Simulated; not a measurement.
Consider PbS in the rock salt structure (space group Fm-3m, No. 225; a = 5.9030 Å).

The change: cell and atoms relaxed at a pressure of 10 GPa.

Levels (PAW): PBEsol (420 eV, scalar-relativistic without spin-orbit coupling); PBEsol+SOC (420 eV, spin-orbit coupling included).

The geometry is relaxed with PBEsol.

```
Quantity            Value
---------------  --------
PBEsol band gap      zero
PBEsol pressure  10.0 GPa
```

Problem. Predict the band gap and pressure from PBEsol+SOC.

Solution. The band gap changes from zero to 0.52 eV; the pressure falls by 1.0 GPa (10.0 GPa → 9.0 GPa).

Single points use the geometry relaxed with PBEsol. The spin-orbit shifts are approximate. With Pb present, leaving out spin-orbit coupling can change the band edges. Load acts through the strain it causes; cell and atoms are relaxed under it. No phonon test of stability was made. No other phases were tried under pressure. The base started in Pnma and relaxed to Fm-3m at this level. The runs without spin-orbit coupling are not spin-polarised. Gaps under 0.05 eV, about the width of the smearing, are given as zero. The zero or small gap of PbS can change with the level of theory.
